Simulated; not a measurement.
The structure below was relaxed with PBE, PAW, 420 eV (scalar-relativistic without spin-orbit coupling), earlier PAW set.

```yaml
crystal:
  lattice:
    - [-1.86698, 1.86698, 3.91519]
    - [1.86698, -1.86698, 3.91519]
    - [1.86698, 1.86698, -3.91519]
  atoms:
    - { symbol: Cu, position: [0.00000, 0.00000, 0.00000] }
    - { symbol: Al, position: [0.50000, 0.50000, 0.00000] }
    - { symbol: Al, position: [0.25000, 0.75000, 0.50000] }
    - { symbol: Cu, position: [0.75000, 0.25000, 0.50000] }
```

Problem. Find the space group and the Wyckoff positions.

Solution. Space group I4₁/amd, origin choice 1 (No. 141); a = b = 3.7340 Å, c = 7.8304 Å, α = β = γ = 90.00°

| atom | site | symmetry | x | y | z |
|---|---|---|---|---|---|
| Cu | 4a | -4m2 | 0.0000 | 0.0000 | 0.0000 |
| Al | 4b | -4m2 | 0.0000 | 0.0000 | 0.5000 |

These are small ordered cells, not random alloys; other orderings at the same x differ. Stability against distortions was not tested. The final runs are not spin-polarised. The cell was made from Al by this change: x(Cu) = 0.5, 4 atoms, I4_1/amd.
